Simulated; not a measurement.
Start from CdSe in the zinc blende structure (space group F-43m, No. 216; a = 6.196 Å). Axes: x, y, z lie along the cube axes.

Perturbation: biaxial strain −0.20 %, plane normal [110], relaxed out of plane (Cartesian); in-plane vectors clamped, the third vector and the atoms free.

Level of theory: PBE (PAW; 420 eV plane waves; no spin-orbit coupling), earlier PAW set.

Problem. Give the band edges at the high-symmetry points of the new zone, measured from its valence-band maximum.

Solution. 
| point | valence edge (eV) | conduction edge (eV) |
|---|---|---|
| Γ | 0.00 | 0.49 |
| X | -1.67 | 3.23 |
| F₂ | -1.39 | 3.67 |
| Σ₀ | -1.39 | 3.67 |
| Y₀ | -1.37 | 3.72 |
| U₀ | -1.37 | 3.72 |
| R | -0.68 | 2.31 |
| W | -1.99 | 4.80 |
| S | -0.67 | 2.33 |
| T | -1.68 | 3.24 |

The gap is 0.49 eV, direct at Γ.

Whether these cells are dynamically stable was not tested. k-point labels follow each cell's own Brillouin zone.
